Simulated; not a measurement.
Structures of equal composition on the (115) surface of silicon: 2 pairs of surface atoms bonded, Cl on 5 of 6 dangling bonds, none on a paired Si at depth 0.0 Å; 2 pairs of surface atoms bonded, Cl on 5 of 6 dangling bonds, none on a one-bond Si at depth 0.8 Å; 2 pairs of surface atoms bonded, Cl on 5 of 6 dangling bonds, none on a paired Si at depth 1.1 Å. Each slab is a 2x1 cell: pairs, dangling bonds, Cl atoms and moments are counted per 2x1 cell, while energies are given per 1x1 cell, half the difference between the slabs. The slabs share one bottom face, and each structure is named by its start. These are constructed structures in small cells; real faces may alloy, dewet or reconstruct in larger ones, and not all known structures of the face are among them. Slabs of about 16 Å, Fermi-Dirac smearing of 0.025 eV. Bottom of the slabs: built like the top, H on every dangling bond, free. Relaxed from the named starts with such symmetry as they have, on meshes of like density; energies extrapolated to zero smearing; spin only where a row says so; no spin-orbit coupling, no U. Brackets mark spin-polarised runs, whose order is one that fits the cell. Where a second, spin-polarised start was run, the lower counts.

Calculation: PBE (plane waves to 420 eV, PAW).

**Question.** Order them by energy per 1x1 cell (lowest first) at the level PBE.

**Answer.** 2 pairs of surface atoms bonded, Cl on 5 of 6 dangling bonds, none on a one-bond Si at depth 0.8 Å (0.000 eV [spin, 1.0 μB a cell], gap 0.67 eV on the mesh), 2 pairs of surface atoms bonded, Cl on 5 of 6 dangling bonds, none on a paired Si at depth 1.1 Å (0.014 eV [spin, 1.0 μB a cell], gap 0.53 eV on the mesh), 2 pairs of surface atoms bonded, Cl on 5 of 6 dangling bonds, none on a paired Si at depth 0.0 Å (0.070 eV [spin, 1.0 μB a cell], gap 0.61 eV on the mesh)
